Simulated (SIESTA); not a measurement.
SIESTA run on InCuS2 (I-42d, 8 atoms in the cell): self-consistent single point.

Method of the run: GGA PBE, numerical atomic orbitals DZP, PseudoDojo PBE standard norm-conserving potentials (rewritten from UPF to PSML) (SIESTA 5.4.2).

The change in words: lattice scaled by 0.98. Reference geometry:
```yaml
crystal:
  lattice:
    - [-2.81182, 2.81182, 5.66711]
    - [2.81182, -2.81182, 5.66711]
    - [2.81182, 2.81182, -5.66711]
  atoms:
    - { symbol: In, position: [0.50000, 0.50000, 0.00000] }
    - { symbol: In, position: [0.25000, 0.75000, 0.50000] }
    - { symbol: Cu, position: [0.75000, 0.25000, 0.50000] }
    - { symbol: Cu, position: [0.00000, 0.00000, 0.00000] }
    - { symbol: S, position: [0.87500, 0.90380, 0.52880] }
    - { symbol: S, position: [0.09620, 0.62500, 0.97120] }
    - { symbol: S, position: [0.37500, 0.34620, 0.47120] }
    - { symbol: S, position: [0.65380, 0.12500, 0.02880] }
```

Reference input (self-consistent single point, DFT, GGA PBE, numerical atomic orbitals DZP, PseudoDojo PBE standard norm-conserving potentials (rewritten from UPF to PSML)): XC.functional = GGA; XC.authors = PBE; potentials = PseudoDojo PBE standard; PAO.BasisSize = DZP; PAO.EnergyShift = 0.01 Ry; MeshCutoff = 400 Ry; kgrid.MonkhorstPack = 4 4 4; OccupationFunction = MP; OccupationMPOrder = 0; ElectronicTemperature = 1578.21 K; MaxSCFIterations = 150; SCF.Mixer.Method = Broyden. This run's input differs from it in these lines:

```diff
@@ -13,5 +13,5 @@
 %block LatticeVectors
-    -2.811816000    2.811816000    5.667115000
-     2.811816000   -2.811816000    5.667115000
-     2.811816000    2.811816000   -5.667115000
+    -2.755580000    2.755580000    5.553773000
+     2.755580000   -2.755580000    5.553773000
+     2.755580000    2.755580000   -5.553773000
 %endblock LatticeVectors
```

Log, with long lists cut:

```
        iscf     Eharris(eV)        E_KS(eV)     FreeEng(eV)     dDmax    Ef(eV) dHmax(eV)
   scf:    1   -13127.397763   -14473.050503   -14473.137753  1.403663  1.238118128.932207
   scf:    2   -14780.001269   -15080.738799   -15080.738799  2.115004 -3.465916 42.620714
   scf:    3   -15132.502888   -15108.357065   -15108.357065  0.277946 -3.813220 28.609913
   scf:    4   -15142.751775   -15130.645731   -15130.645731  0.514680 -3.385488  5.140980
   scf:    5   -15131.226414   -15131.545681   -15131.547507  0.110138 -3.124427  1.897515
   [... 4 lines left out ...]
   scf:   10   -15131.672922   -15131.673454   -15131.674188  0.001900 -3.231478  0.071534
   scf:   11   -15131.673616   -15131.673637   -15131.674319  0.001428 -3.235782  0.021014
   scf:   12   -15131.673623   -15131.673639   -15131.674336  0.000347 -3.234745  0.003958
   scf:   13   -15131.673641   -15131.673640   -15131.674337  0.000061 -3.234982  0.000884
SCF Convergence by DM+H criterion
max |DM_out - DM_in|         :     0.0000612210
max |H_out - H_in|      (eV) :     0.0008839896
SCF cycle converged after 13 iterations

Using DM_out to compute the final energy and forces

siesta: E_KS(eV) =           -15131.6736

siesta: E_KS - E_eggbox =    -15131.6736

siesta: Atomic forces (eV/Ang):
     1   -0.000962   -0.000725    0.000875
     2   -0.000725   -0.000962    0.000875
     3   -0.001880   -0.001849    0.001629
     4   -0.001849   -0.001880    0.001629
     5    0.166967    0.001461   -0.001413
     6    0.001208   -0.164583   -0.000763
     7   -0.164583    0.001208   -0.000763
     8    0.001461    0.166967   -0.001413
   Tot   -0.000361   -0.000361    0.000656
   Max    0.166967
   Res    0.067690    sqrt( Sum f_i^2 / 3N )
   Max    0.166967    constrained

   [... lines left out ...]
siesta: FreeEng =    -15131.674337
siesta: Cell volume =        168.684106 Ang**3
siesta:          24.90898009         24.57202621  kBar
   [... lines left out ...]

mulliken: Qtot =       88.000

Mulliken Atomic Populations:
Atom #   charge [q] valence [e]  Species
     1    -0.036445   13.036445  In
     2    -0.036445   13.036445  In
     3    -0.024148   19.024148  Cu
     4    -0.024148   19.024148  Cu
     5     0.030311    5.969689  S
     6     0.030283    5.969717  S
     7     0.030283    5.969717  S
     8     0.030311    5.969689  S
 Total    -0.000000
```

The run converged in 13 iterations. Against the reference run the free energy rises by 1.3 meV/atom, the pressure goes from -1.82 to 2.49 GPa, the largest force goes from 0.052 to 0.167 eV/Å and the gap on the mesh goes from 0.109 to 0.343 eV.

The starting cell comes from a database of computed structures (which also holds hypothetical and non-ambient phases and stackings), without a prior relaxation at this level. Its lattice was rescaled by a random factor within 2.5 % of one. For this run, on top of that: lattice scaled by 0.98. Values carry the incompleteness of an atom-centred basis.

Cost on one core of a shared machine: roughly 80 s.
